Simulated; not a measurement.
## Y: transverse stress against strain

Y (hcp, P6_3/mmc, 32.941 Å³/atom at rest, c along z) under a strain ε along a direction in the basal plane (axis x), the other axes held. PBE in a plane-wave DFT program (PAW, default set), 420 eV, 18×18×10 Γ-centred mesh, Fermi-Dirac smearing 0.10 eV; ions are relaxed within the symmetry of each cell. Stress is positive for a compressed cell.

Here s stands for strain and y for stress zz.

| strain (%) | stress zz (GPa) |
|---|---|
| -3.00 | ? |
| -1.50 | 0.33 |
| -1.00 | 0.22 |
| -0.50 | 0.11 |
| 0.00 | 0.00 |
| 0.50 | -0.10 |
| 1.00 | -0.21 |
| 1.50 | -0.31 |

Taking a straight line for y over the 7 complete rows: Means: s 0, y 0.006. About the means, the sum of products is -1.4950 and the sum of squares of s is 7.0000; the slope is their ratio. Least squares gives y = 0.006 - 0.2136·s. Residuals (row less fit): 0.004, 0.000, -0.003, -0.006, 0.001, -0.002, 0.004; standard error 0.004 (degrees of freedom: 5). The slope gives the elastic constant C13 = 21 ± 0.2 GPa.

**Question.** What does the fit predict for y at s = -3.00, and how far is the calculated value from it?

**Answer.** y = 0.006 - 0.2136 × (-3.0) = 0.647 GPa. The calculation gives 0.69 GPa, 0.043 GPa above the prediction (4.3 % of the range of y in the table). The row lies outside the fitted rows, so this is an extrapolation. The fitted rows scatter only by rounding.

One order more, fitted to all 13 runs of the series, follows each within 0.01, so the miss is the next term of a smooth law. In a metal these values are sensitive to mesh and smearing; energies are taken to zero smearing, stresses follow the free energy. Rows are the converged runs of the series near zero and its far end; series whose fitted rows scatter by over a few per cent of the range, as at a crossing or softening among them, aren't shown in this form. Most that stay on the fit to the last digits aren't either.
